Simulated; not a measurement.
# PBE against PBEsol: CsSnI3, Sn → Re

The reference is CsSnI$_{3}$ in the cubic perovskite structure (space group Pm-3m, No. 221; a = 6.2713 Å).

(Cell as relaxed with PBE.)

Levels (PAW): PBE (420 eV, no spin-orbit coupling); PBEsol (420 eV, no SOC).

Each level relaxes its own structure.

```json
[
 {"base": "volume per atom", "PBE": "49.33 Å³", "PBEsol": "46.08 Å³"},
 {"base": "lattice parameter a", "PBE": "6.271 Å", "PBEsol": "6.130 Å"},
 {"base": "band gap", "PBE": "0.45 eV", "PBEsol": "0.10 eV"}
]
```

Perturbation: full substitution Sn → Re, then cell and atoms are relaxed.

```
quantity                  PBE  PBEsol
-------------------  --------  ------
largest site moment   2.36 μB       ?
volume per atom      37.55 Å³       ?
```

Question: What does PBEsol give?

Answer: 
- largest site moment, PBEsol: 2.07 μB
- volume per atom, PBEsol: 34.74 Å³

PBE's largest site moment lies 0.29 μB above PBEsol's; PBE's volume per atom lies 2.81 Å³ above PBEsol's (8.1 %). Neither level is exact; PBEsol is the comparison here, not a measurement.

The magnetic state is the one reached from the starting moments; the real material's order can differ, and small cells can't hold many antiferromagnetic ones. Spin-orbit coupling, missing from the scalar runs, can matter with I. Stability against distortions was not tested. As relaxed here, CsReI3 is a hypothetical phase, not in the database extracts checked. Many cubic perovskites are stable only at high temperature; tilts and polar distortions were not tested. The zero or small gap of CsSnI3 can change with the level of theory.
